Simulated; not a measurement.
# Hypothetical fluorite TaGe2: thickness series

Start from TaGe₂ in the fluorite structure (space group Fm-3m, No. 225; a = 6.274 Å; a hypothetical phase, not in the database extracts checked). Axes: x, y, z lie along the cube axes.

Free-standing slabs (3 atom(s) a layer) normal to [111] with 15 Å of vacuum; in-plane cell held at bulk.

Computed with PBE (PAW; 420 eV plane waves; no spin-orbit coupling).

```csv
variant,change of the spacing d12 from its bulk value of 0.906 Å,shortest interatomic distance,thickness between the outermost nuclei
base,–,2.717 Å,–
1 layer,+4.4 %,2.730 Å,1.89 Å
2 layers,-28.8 %,2.640 Å,5.40 Å
3 layers,-25.3 %,2.649 Å,9.35 Å
4 layers,-28.0 %,2.565 Å,12.14 Å
5 layers,(withheld),(withheld),15.97 Å
6 layers,-28.3 %,2.575 Å,18.71 Å
```

Task: Complete the table.

Result: 
- 5 layers, change of the spacing d12 from its bulk value of 0.906 Å: -23.2 %
- 5 layers, shortest interatomic distance: 2.585 Å

Stability against distortions was not tested. The final runs are not spin-polarised. An odd electron count without spin: TaGe2. TaGe2 has a high density of states at the Fermi level and may be magnetic at this level.
